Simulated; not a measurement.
# What pressure 3 GPa does to TiAl

Take TiAl in the CsCl type structure (space group Pm-3m, No. 221; a = 3.156 Å; a cell from a computed database, its experimental status unchecked) as the base.

One thing is altered: cell and atoms relaxed at a pressure of 3 GPa.

Level of theory: PBEsol (PAW; 420 eV plane waves; spin-orbit coupling left out). Settings: 15×15×15 k-points, 0.05 eV Fermi–Dirac smearing.

- Volume per atom: 15.35 Å³ (base 15.72 Å³)
- Lattice parameter a: 3.131 Å (base 3.156 Å)
- Enthalpy H = E + PV relative to the base's energy: +0.29 eV/atom
- Band gap: zero (base zero)

Final structure:

```xyz
2
Lattice="3.1311 0.0000 0.0000 0.0000 3.1311 0.0000 0.0000 0.0000 3.1311" Properties=species:S:1:pos:R:3 pbc="T T T"
Ti     0.0000     0.0000     0.0000
Al     1.5656     1.5656     1.5656
```

Load acts through the strain it causes; cell and atoms are relaxed under it. Stability against distortions was not tested. The final runs are not spin-polarised. An odd electron count without spin: TiAl. TiAl has a high density of states at the Fermi level and may be magnetic at this level.
